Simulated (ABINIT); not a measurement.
ABINIT run on Be₂B (cubic Fm-3m, lowered to I4mm at the start by a displaced boron atom; 3 atoms in the cell): relaxation of the atoms in a fixed cell.

Method: LDA (PW92), PAW (JTH v2.0 LDA PAW) (plane waves; ABINIT).

This input was run:

```
# Be2B, JTH v2.0 LDA PAW
pp_dirpath "./"
pseudos "Be.LDA_PW-JTH.xml, B.LDA_PW-JTH.xml"
acell 3*1.0
rprim
         0.0000000000    4.3345422908    4.3345422908
         4.3345422908    0.0000000000    4.3345422908
         4.3345422908    4.3345422908    0.0000000000
natom 3
ntypat 2
znucl 4 5
typat 1 1 2
xcart
         3.4406115000    3.4406115000    3.4406115000
         1.1468705000    1.1468705000    1.1468705000
         2.2937410000    2.2937410000    0.1500014864
      Angstrom
ecut 20 Ha
pawecutdg 40 Ha
pawxcdev 0
occopt 3
tsmear 0.1 eV
nband 11
kptopt 1
ngkpt 8 8 8
nshiftk 1
shiftk 0 0 0
nstep 50
tolvrs 1.0e-11
ionmov 2
ntime 40
tolmxf 3.89e-05
prtwf 0
prtden 0
enunit 1
```

The program printed (abridged):

```
--- !BeginCycle
solver: {iscf: 17, nstep: 50, nline: 4, wfoptalg: 10, }
tolerances: {tolvrs: 1.00E-11, }
...

     iter   Etot(hartree)      deltaE(h)  residm     nres2
 ETOT  1  -31.352212636853    -3.135E+01 2.898E+01 3.713E+00
 ETOT  2  -32.077783547969    -7.256E-01 2.055E-02 3.667E-01
 ETOT  3  -32.076079429016     1.704E-03 9.015E-03 7.499E-02
 ETOT  4  -32.075834025918     2.454E-04 6.404E-03 2.158E-03
 ETOT  5  -32.075828013606     6.012E-06 1.786E-03 4.170E-05
 ETOT  6  -32.075828078366    -6.476E-08 1.130E-03 9.758E-07
 ETOT  7  -32.075828081215    -2.849E-09 1.233E-03 7.186E-08
 ETOT  8  -32.075828081314    -9.911E-11 3.712E-04 4.198E-09
 ETOT  9  -32.075828081304     1.064E-11 3.671E-04 4.560E-10
 ETOT 10  -32.075828081302     2.082E-12 1.107E-04 7.206E-12
 At SCF step   10       nres2   =  7.21E-12 < tolvrs=  1.00E-11 =>converged.

 Cartesian components of stress tensor (hartree/bohr^3)
  sigma(1 1)=  1.68787639E-04  sigma(3 2)=  0.00000000E+00
  sigma(2 2)=  1.68787639E-04  sigma(3 1)=  0.00000000E+00
  sigma(3 3)=  2.64088141E-04  sigma(2 1)=  0.00000000E+00

 ----iterations are completed or convergence reached----

 reduced coordinates (array xred) for    3 atoms
       0.760885235937      0.760885235937      0.739114768440
       0.260885235937      0.260885235937      0.239114768440
       0.010927532639      0.010927532639      0.989072471738
 cartesian forces (eV/Angstrom) at end:
    1      0.00000000000000     0.00000000000000    -0.00000204695223
    2      0.00000000000000     0.00000000000000    -0.00000204695223
   [... lines left out ...]
 Fermi (or HOMO) energy (eV) =   5.32766   Average Vxc (eV)= -10.95484
total_energy        : -3.20802811439272E+01
   [... lines left out ...]
     2        0.010885233748      0.010885233748     -0.010885233748
     3       -0.021770467496     -0.021770467496      0.021770467496

-Cartesian components of stress tensor (GPa)         [Pressure= -7.7030E+00 GPa]
- sigma(1 1)=  7.70782660E+00  sigma(3 2)=  0.00000000E+00
- sigma(2 2)=  7.70782660E+00  sigma(3 1)=  0.00000000E+00
- sigma(3 3)=  7.69327424E+00  sigma(2 1)=  0.00000000E+00

 Calculation completed.
```

The run converged. The atoms went back to the cubic arrangement, to within a small common shift.

Summary of the result:
| Property | Result |
|---|---|
| Free energy E − TS | -872.95 eV |
| Fermi level (on the code's own zero) | 5.33 eV |
| Pressure | -7.70 GPa |
| Relaxation steps | 5 |

The starting cell comes from a database of computed structures (which also holds hypothetical and non-ambient phases and stackings), without a prior relaxation at this level. Its lattice was rescaled by up to half a per cent. For this run, on top of that: one atom moved by 0.15 angstrom. The relaxation keeps the symmetry of its start, so its end need not be a minimum.

Cost on one core of a shared machine: roughly 80 s.
